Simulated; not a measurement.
AlP under load (space group I-4m2), the program with r2SCAN with spin-orbit coupling, rigid bands. Condition of this run: biaxial stress xx = yy = -1 GPa (compression positive) (the target of the relaxation). Band gap 1.83 eV, N_c = 6.48e18 cm⁻³ and N_v = 2.27e19 cm⁻³ at 300 K, conductivity masses along z (a = (0.00, 2.76, 2.72) Å; b = (2.76, 0.00, 2.72) Å; c = (2.76, 2.76, 0.00) Å) of 0.666 mₑ (electrons) and 0.618 mₑ (holes). Take k_BT = 0.02585 eV.

Q: A film of it is 3 nm thick, with its normal along the direction named. Estimate the confinement energies in an infinite well.

A: ħ²π²/(2m t²) = 0.376 eV·nm²/(m/mₑ × t²) gives 62.7 meV for electrons and 67.6 meV for holes, so the gap would widen to about 1.96 eV. Finite barriers and nonparabolic bands lower this, and with several valleys or bands the heaviest mass along the normal sets the lowest level, not this average.

Q: Find the intrinsic carrier density and the intrinsic Fermi level.

A: n_i = √(N_c N_v) exp(−E_g/2k_BT) = 1.21e19 × exp(−35.39) = 5.2e3 cm⁻³. The level lies (k_BT/2) ln(N_v/N_c) = 16 meV from mid-gap (positive towards the conduction band). Each 0.1 eV added to the gap lowers n_i by a factor of 6.9.

Q: What built-in voltage has an abrupt junction with N_A = 1e16 and N_D = 1e17 cm⁻³, all dopants ionised?

A: V_bi = E_g/e − (k_BT/e) ln(N_c N_v/(N_A N_D)) = 1.83 − 0.02585 × 11.90 = 1.52 V, for the computed gap.

Rigid bands with the computed gap; masses take one relaxation time for all states.
